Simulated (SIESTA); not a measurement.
## Several settings converged on FeO (R3m, 4 atoms in the cell)

```
CELL_PARAMETERS angstrom
      4.31701     2.15850     2.15850
      2.15850     4.31701     2.15850
      2.15850     2.15850     4.31701
ATOMIC_POSITIONS crystal
  Fe 0.00334 0.00334 0.00334
  Fe 0.50000 0.50000 0.50000
  O  0.25000 0.25000 0.25000
  O  0.75000 0.75000 0.75000
```
Moments meant for the start (each program seeds them in its own way; μB, in the order of the atoms Fe Fe O O): 4.0 -4.0 0.0 0.0.

Base method: GGA PBEsol, numerical atomic orbitals DZP, PseudoDojo PBEsol standard norm-conserving potentials (rewritten from UPF to PSML) in SIESTA.

Base settings: XC.functional = GGA; XC.authors = PBEsol; potentials = PseudoDojo PBEsol standard; PAO.BasisSize = DZP; PAO.EnergyShift = 0.01 Ry; MeshCutoff = 350 Ry; kgrid.MonkhorstPack = 4 4 4; OccupationFunction = FD; ElectronicTemperature = 0.01 eV; Spin = polarized.

Core times come from one kind of shared machine, to one figure; runs under 30 s give none.

**The cutoff of the real-space grid**

The k-mesh stays at the base's, so the ladder's end is converged at best in this setting alone.

Only quantities that move along the ladder and can be compared are tabulated.

| MeshCutoff | free energy less the last step's (meV/atom) | pressure (GPa) | core time / last (rough) |
|---|---|---|---|
| 140 Ry (144 Ry used) | -15.94 | -12.74 | 0.3 |
| 158 Ry (178 Ry used) | -7.42 | -13.03 | 0.4 |
| 245 Ry (256 Ry used) | -2.05 | -13.15 | 0.6 |
| 315 Ry (324 Ry used) | -0.76 | -13.28 | 0.4 |
| 350 Ry (400 Ry used) | -0.31 | -13.24 | 0.8 |
| 420 Ry (456 Ry used) | -0.15 | -13.18 | 0.8 |
| 473 Ry (577 Ry used) | 0.00 | -13.21 | 1 |

Coarsest MeshCutoff that holds the free energy within 5 meV/atom of the last step, with all finer ones: 245 Ry (256 Ry used); the step before is off by 7.4 meV/atom.

Coarsest MeshCutoff that holds the pressure within 0.2 GPa of the last step, with all finer ones: 158 Ry (178 Ry used), at about 0.4 of the last step's time; the step before is off by 0.47 GPa.

**The setting basis size**

Level: DFT, GGA PBEsol, numerical atomic orbitals of the size given in each row, PseudoDojo PBEsol standard norm-conserving potentials (rewritten from UPF to PSML).

Moved along: PAO.BasisSize.

The second cell is the first with its lattice scaled by 0.98.

The k-mesh stays at the base's, so the ladder's end is converged at best in this setting alone.

The sets are ordered by size and need not be nested.

Only quantities that move along the ladder and can be compared are tabulated.

```tsv
basis (functions)	energy of the compressed cell less the first (meV/atom)	pressure (GPa)	largest difference of a force vector from the last step's (eV/Å)	core time / last (rough)
SZ (28)	-74.18	-24.80	0.174	0.2
SZP (44)	-24.88	-12.41	0.026	0.7
DZ (48)	-95.44	-31.40	0.098	0.5
DZP (64)	-29.17	-13.24	0.042	0.9
TZP (84)	-30.84	-13.35	0.000	1
```

Coarsest basis (functions) that holds the energy of the compressed cell less the first within 2 meV/atom: not settled: the last two steps still differ by 1.7 meV/atom, over half the tolerance, so the ladder does not show it.

Coarsest basis (functions) that holds the pressure within 0.5 GPa of the last step, with all finer ones: DZP (64); the step before is off by 18 GPa.

Coarsest basis (functions) that holds the forces within 0.02 eV/Å: not settled: the last two steps still differ by 0.042 eV/Å, over half the tolerance, so the ladder does not show it.

On the base run: the starting cell has typed, rounded lattice constants, without a prior relaxation at this level. Its lattice was rescaled by up to half a per cent. One atom was moved a little off its site on purpose. The magnetic order is the one reached from the typed start; others were not searched systematically. Values carry the incompleteness of an atom-centred basis. In the base run, with a pressure of about -13 GPa the cell is away from its equilibrium volume at this level. Without a gap this k-mesh is coarse (it stands for a supercell whose shortest vector is 12 Å).

Left out of this page: 2 runs of the series outside the window shown, repeating another row's setting, or not comparable; 1 run of the series failed or unconverged.
